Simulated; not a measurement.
KZnF3: band gap against strain

KZnF3 (cubic perovskite, Pm-3m, 14.063 Å³/atom at rest) under an equal strain ε in the (001) plane with the normal axis free, as in a coherent film. PBE in a plane-wave DFT program (PAW, default set), 420 eV, 8×8×8 Γ-centred mesh, Fermi-Dirac smearing 0.05 eV; ions are relaxed within the symmetry of each cell. Gaps are the smallest over the k-mesh and a band path, without spin-orbit coupling; in all rows the valence edge lies at about 1.3 Å⁻¹ from Γ and the conduction edge at Γ.

Here s stands for strain and Eg for gap.

| strain (%) | gap (eV) |
|---|---|
| 0.00 | 3.71 |
| 0.60 | 3.67 |
| 1.20 | 3.63 |
| 1.80 | 3.59 |
| 3.00 | ? |

Fit Eg of the 4 rows that show it with a straight line. Means: s 0.90000, Eg 3.650. About the means, the sum of products is -0.12000 and the sum of squares of s is 1.8000; the slope is their ratio. Least squares gives Eg = 3.710 - 0.0667·s. Residuals (row less fit): 0.000, 0.000, 0.000, 0.000; standard error 0.000 (degrees of freedom: 2). Over these rows the gap moves by -6.7 ± 0.2 eV per unit strain.

Question: What does the fit predict for Eg at s = 3.00?

Answer: Eg = 3.710 - 0.0667 × 3.0 = 3.510 eV. The calculation gives 3.52 eV, which agrees with the prediction within what the rounding of the gaps to 0.01 eV allows. The row lies outside the fitted rows, so this is an extrapolation. The fitted rows scatter only by rounding.

The primitive cell can neither tilt nor turn polar against its symmetry, as such crystals can under strain. Rows are the converged runs of the series near zero and its far end; series whose fitted rows scatter by over a few per cent of the range, as at a crossing or softening among them, aren't shown in this form. Most that stay on the fit to the last digits aren't either.
